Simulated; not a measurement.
# SiO2: pressure series

Base system: SiO$_{2}$ in the rutile structure (space group P4_2/mnm, No. 136; a = 4.185 Å, c = 2.669 Å).

Cell and atoms are relaxed at each pressure.

Computed with r2SCAN (PAW, spin-orbit coupling left out).

```tsv
change	electron mass	band gap	lattice parameter a	width of the top valence band
base	0.38 mₑ along c, 0.48 mₑ across (at Γ)	6.51 eV	418.5 pm	2.71 eV
pressure −2 GPa	0.37 mₑ along c, 0.48 mₑ across (at Γ)	6.41 eV	419.7 pm	2.68 eV
pressure −1 GPa	0.38 mₑ along c, 0.48 mₑ across (at Γ)	6.46 eV	419.1 pm	2.70 eV
pressure 0.9 GPa	0.38 mₑ along c, 0.48 mₑ across (at Γ)	6.56 eV	418.0 pm	2.72 eV
pressure 2.1 GPa	0.38 mₑ along c, 0.49 mₑ across (at Γ)	6.62 eV	417.4 pm	2.73 eV
pressure 4.5 GPa	0.38 mₑ along c, 0.49 mₑ across (at Γ)	(withheld)	(withheld)	(withheld)
pressure 9 GPa	0.38 mₑ along c, 0.49 mₑ across (at Γ)	6.97 eV	413.9 pm	2.80 eV
pressure 15 GPa	0.39 mₑ along c, 0.52 mₑ across (at Γ)	7.26 eV	411.3 pm	2.85 eV
pressure 22.5 GPa	0.40 mₑ along c, 0.54 mₑ across (at Γ)	7.60 eV	408.3 pm	2.92 eV
pressure 30 GPa	0.26 mₑ along c, 0.84 mₑ across (at Γ)	7.83 eV	405.6 pm	2.98 eV
```

Problem. Complete the table.

Solution. 
- pressure 4.5 GPa, band gap: 6.75 eV
- pressure 4.5 GPa, lattice parameter a: 416.1 pm
- pressure 4.5 GPa, width of the top valence band: 2.75 eV

Load acts through the strain it causes; cell and atoms are relaxed under it. Masses are band curvatures over ±0.01 Å⁻¹ around the edge. Whether these cells are dynamically stable was not tested. Competing high-pressure phases were not computed.
